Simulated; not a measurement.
Defect migration in beta Ga2O3 strained by +1.5 % along x and y, z held: O vacancy, charge state +2. All values below come from PBE, PAW (plane waves to 420 eV).

Cell of 120 host sites held at the strained lattice (strain from the relaxed PBE one, atoms relaxed); the Γ point alone; Fermi-Dirac width 0.01 eV, spin-restricted; finite-size errors left in. Energies are static. The charge state is imposed; whether it is stable for some Fermi level was not computed. Forms of the defect that were not tried may lie lower.

Barriers: single points on a 2×2×2 k-point mesh shifted by half a step at the bands' geometries (they differ from the bands' own by up to 0.10 eV, and are uncertain by about as much).

The step: one O atom jumps into the vacancy from a nearby O site (strongly reconstructed ends); the atom moves 2.93 Å along (0.17, -0.50, 0.30) of the unit cell; at the start one Ga stands off the lattice site; from a vacant O site with 4 nearest neighbours to a vacant O site with 3 nearest neighbours; the moving atom starts with neighbours 2 Ga at 1.89, Ga at 1.97 Å and ends with Ga at 1.93, Ga at 2.10, Ga at 2.11, Ga at 2.12 Å.

Problem. Estimate the migration barrier of this step that PBE, PAW returns for this input.

Solution. 1.79 eV forward and 0.80 eV backward. At the saddle the moving atom has neighbours Ga at 1.92, Ga at 1.95, Ga at 2.37, Ga at 2.38 Å. The saddle point's order was not checked.
